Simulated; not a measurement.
Take GaCuSe2 in the chalcopyrite structure (space group I-42d, No. 122; a = 5.6720 Å, c = 11.2632 Å) as the base.

(Cell as relaxed with PBE.)

Levels (PAW, earlier PAW set): PBE (420 eV, without spin-orbit coupling); PBEsol (420 eV, without spin-orbit coupling).

Each level relaxes its own structure.

```json
[
 {"quantity": "volume per atom", "PBE": "22.65 Å³", "PBEsol": "21.48 Å³"},
 {"quantity": "lattice parameter a", "PBE": "5.672 Å", "PBEsol": "5.570 Å"},
 {"quantity": "lattice parameter c", "PBE": "11.263 Å", "PBEsol": "11.075 Å"},
 {"quantity": "band gap", "PBE": "0.007 eV (nearly closed)", "PBEsol": "0.12 eV"}
]
```

PBE's volume per atom lies 1.17 Å³ above PBEsol's (5.4 %); PBE's lattice parameter a lies 0.102 Å above PBEsol's (1.8 %); PBE's lattice parameter c lies 0.188 Å above PBEsol's (1.7 %); they disagree on the band gap. Neither level is exact; PBEsol is the comparison here, not a measurement.

Whether these cells are dynamically stable was not tested. All final runs are without spin polarisation. A zero or small gap of GaCuSe2 can be the functional's error rather than a property of the material.
